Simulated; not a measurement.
# Response to strain in ZrB2

Take ZrB$_{2}$ (space group P6/mmm, No. 191; relaxed with 0.1 eV smearing) as the base.

```
ZrB2
1.0
    3.15522     0.00000     0.00000
   -1.57761     2.73250     0.00000
    0.00000     0.00000     3.50621
Zr B
1 2
Cartesian
  0.00000   0.00000   0.00000
  1.57761   0.91083   1.75311
  0.00000   1.82166   1.75311
```

Cartesian axes are those of the cell as printed.

Strains are applied to the cell and any free atomic positions relax.

The values are results of PBEsol (PAW; 420 eV plane waves; no SOC), not measurements.

Candidates:
(a) tensor shear ε_xz = +0.57 %
(b) tensor shear ε_xz = +0.86 %
(c) tensor shear ε_xz = +1.14 %
(d) tensor shear ε_xz = +1.71 %
(e) tensor shear ε_xz = +0.29 %

Notes on the quantities. energy relative to the base: free energy F.

### Question
Order them by energy relative to the base, highest first.

### Answer
(d) tensor shear ε_xz = +1.71 % (+9.8 meV/atom), (c) tensor shear ε_xz = +1.14 % (+4.4 meV/atom), (b) tensor shear ε_xz = +0.86 % (+2.5 meV/atom), (a) tensor shear ε_xz = +0.57 % (+1.1 meV/atom), (e) tensor shear ε_xz = +0.29 % (+0.3 meV/atom)

Stability against distortions was not tested. The final runs are not spin-polarised.
